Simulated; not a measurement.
A periodic model of amorphous Si₁₈B₈C₁₂N₂₆:

```
B4C6N13Si9
1.0
    9.39974     0.00000     0.00000
    0.00000     9.39974     0.00000
    0.00000     0.00000     9.39974
Si B C N
18 8 12 26
Direct
  0.31065   0.68117   0.78502
  0.87856   0.29333   0.98088
  0.58155   0.38910   0.14016
  0.85898   0.76033   0.84073
  0.03472   0.34789   0.25396
  0.54499   0.40116   0.47561
  0.25341   0.97785   0.25419
  0.60990   0.64844   0.90781
  0.26434   0.31669   0.45756
  0.11162   0.17783   0.00462
  0.84529   0.10288   0.17819
  0.53005   0.82497   0.27528
  0.13911   0.13926   0.69011
  0.56644   0.14814   0.02733
  0.76499   0.52615   0.37144
  0.42484   0.66751   0.13691
  0.69531   0.60939   0.68235
  0.70369   0.94569   0.61801
  0.30328   0.24113   0.17875
  0.36894   0.62819   0.46961
  0.97987   0.16300   0.46648
  0.95347   0.65242   0.28348
  0.46705   0.91172   0.85092
  0.36248   0.00581   0.44233
  0.86957   0.02624   0.84815
  0.23875   0.37974   0.82556
  0.40249   0.17149   0.48707
  0.27703   0.98818   0.68643
  0.73397   0.82769   0.27870
  0.71693   0.26169   0.07799
  0.32383   0.74468   0.58817
  0.95433   0.06415   0.70470
  0.59076   0.01458   0.89090
  0.85766   0.54772   0.81737
  0.32052   0.89346   0.56415
  0.23623   0.73387   0.05542
  0.93524   0.09725   0.98522
  0.16681   0.79835   0.18430
  0.43597   0.97606   0.29656
  0.87774   0.42390   0.85015
  0.77622   0.77241   0.66526
  0.94538   0.49790   0.32310
  0.69363   0.49755   0.54230
  0.22052   0.33279   0.27906
  0.37109   0.46920   0.49589
  0.44475   0.26015   0.12218
  0.53182   0.21684   0.50905
  0.18070   0.24360   0.83998
  0.22983   0.11177   0.12479
  0.34107   0.98516   0.80663
  0.89567   0.06752   0.57697
  0.62410   0.42813   0.30969
  0.94137   0.19282   0.31914
  0.47056   0.75980   0.86106
  0.06399   0.74410   0.25149
  0.42925   0.67423   0.33175
  0.10522   0.23683   0.53398
  0.79890   0.94110   0.23451
  0.80215   0.69969   0.30398
  0.03215   0.33940   0.07317
  0.29495   0.50215   0.80333
  0.71877   0.00461   0.81602
  0.19748   0.74655   0.92652
  0.53957   0.54270   0.04612
```

Methods: PBE, scalar-relativistic without spin-orbit coupling; r2SCAN, scalar-relativistic without spin-orbit coupling; HSE06, scalar-relativistic without spin-orbit coupling. Neutral PBE cell, which sets geometry, pressure and energy: sampling: a 2×2×2 Γ-centred mesh; Fermi-Dirac width 0.02 eV; no spin polarisation. Exact exchange is cut at the faces of this 9 Å cell, which leaves hybrid gaps a finite-size error.

Preparation: random packing, a CHGNet melt and quench, and a DFT relaxation. N atoms were pushed apart under 1.9 Å during the dynamics, to hinder bonds among them. The hot cell started wider than the set density and was brought back towards it in steps. It is the lowest in DFT energy of 2 quenches. It is a model cell: composition and starting density were chosen by hand, and all elements were melted together. No dispersion term was used. Its density started from a set value of 2.20 and ended at 2.20 g/cm³. Cooling (nominally 760 K/ps over its main leg) ran many orders faster than in experiment, which tends to leave more defects and strain. A cell of this size samples the disorder only roughly. The volume was held where the preparation left it.

Give the pressure and the spacing of the highest filled and lowest empty levels.


```yaml
Pressure on a 2×2×2 Γ-centred mesh: -19.5 kbar
Largest force and stress component on that mesh (the relaxation ran on the zone centre alone): 0.22 eV/Å and 3.9 GPa
Gap on a 2×2×2 Γ-centred mesh (PBE): 0.65 eV
Gap at the zone centre (PBE): 0.77 eV
Gap at the zone centre (r2SCAN): 0.87 eV
Gap at the zone centre (HSE06): 1.38 eV
Distance between the nearest levels spread over more than a fifth of the atoms or a third of the atoms of their main element (six at least) (PBE, zone centre): 0.77 eV
```

At PBE and the zone centre, how localised are the states just below and above the Fermi level (participation number: the atoms over which a state spreads)?

The highest filled state is spread over 18.6 atoms' worth, largest on Si18, with weights by element (charge in smoothed Voronoi cells) N 0.37, Si 0.32, C 0.19. The lowest empty state is spread over 17.6 atoms' worth, largest on N62, with weights by element (charge in smoothed Voronoi cells) N 0.39, Si 0.28, C 0.27.

Neighbours within Si-Si 2.60 Å, Si-B 2.28 Å, Si-C 2.19 Å, Si-N 2.30 Å, B-B 1.97 Å, B-C 1.87 Å, B-N 1.78 Å, C-C 1.78 Å, C-N 1.58 Å, N-N 1.70 Å count as bonded. Two cations that share two anions don't count as bonded, nor two that share one unless they lie closer than Si-Si 2.38 Å, Si-B 2.09 Å, Si-C 2.00 Å, B-B 1.80 Å, B-C 1.71 Å, C-C 1.63 Å.

Added carriers, by PBE, scalar-relativistic without spin-orbit coupling on the zone centre alone. Charged cells keep the cell fixed and stand in a uniform background, with no image correction, at a width of 0.01 eV; where the count is odd the moment is locked at 1 μB, unless the neutral cell bore moments. Each starts from the undistorted neutral geometry alone. PBE's self-interaction favours spread-out carriers, so it can miss traps that a hybrid finds.

What happens at PBE when the cell takes an extra electron and the atoms relax?

Relaxation lowers the charged cell by 0.19 eV. The largest moves are Si14 0.22 Å, N40 0.16 Å, Si17 0.12 Å, N41 0.12 Å. The level that holds the added charge spreads over 16.5 atoms' worth, most on N62 (weight 0.11): a carrier spread over the cell. No bond crosses its cut-off with a change of over 0.15 Å. Made neutral again at that geometry, the cell lies +0.21 eV from the neutral start (a closed shell was imposed there, with levels 0.35 eV apart, so this is an upper bound).

What happens at PBE when the cell takes a hole and the atoms relax?

Relaxation lowers the charged cell by 0.33 eV. The largest moves are B24 0.47 Å, C27 0.24 Å, N47 0.23 Å, N39 0.19 Å. The level that was emptied spreads over 18.7 atoms' worth, most on N62 (weight 0.10): a carrier spread over the cell. Bonds broken: Si7-B24. Made neutral again at that geometry, the cell lies +0.62 eV from the neutral start (a closed shell was imposed there, with levels 0.09 eV apart, so this is an upper bound).

A PBE run started with 1 μB on atoms that lack a bond or may hold spare charge lost its moments; other starts weren't tried.
